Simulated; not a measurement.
Start from HfO2 in the fluorite structure (space group Fm-3m, No. 225; a = 5.098 Å). Axes: x, y, z lie along the cube axes.

One thing is altered: the cell is stretched by 3.12 % along z with no lateral relaxation; the atoms relax in the strained cell.

Levels (PAW): PBE (420 eV, without spin-orbit coupling); PBE+SOC (420 eV, spin-orbit coupling included).

The geometry is relaxed with PBE.

| Item | Value |
|---|---|
| PBE lowest conduction level above the VBM at special points | Γ 3.46 eV; X 3.52 eV; M 3.55 eV; S 4.14 eV |
| PBE electron mass | 0.42 mₑ along z, 1.2 mₑ across (at Γ) |
| PBE pressure | -7.05 GPa |
| PBE smallest direct gap | 3.52 eV |

How does going to PBE+SOC change the lowest conduction level above the VBM at special points, electron mass, pressure and smallest direct gap?

The lowest conduction level above the VBM at special points goes from Γ 3.46 eV; X 3.52 eV; M 3.55 eV; S 4.14 eV to Γ 3.47 eV; X 3.52 eV; M 3.56 eV; S 4.12 eV; the electron mass becomes 0.43 mₑ along z, 1.2 mₑ across (at Γ) (PBE: 0.42 mₑ along z, 1.2 mₑ across (at Γ)); the pressure shrinks by 0.20 GPa to -7.25 GPa; the smallest direct gap stays 3.52 eV.

Single points use the geometry relaxed with PBE. Differences between runs with and without spin-orbit coupling are approximate. Spin-orbit coupling, missing from the scalar runs, can matter with Hf. Masses are band curvatures over ±0.01 Å⁻¹ around the edge. No phonon test of stability was made. This is not the structure that HfO2 has at room temperature and ambient pressure. Labels are those of the standard path for the cell's own space group.
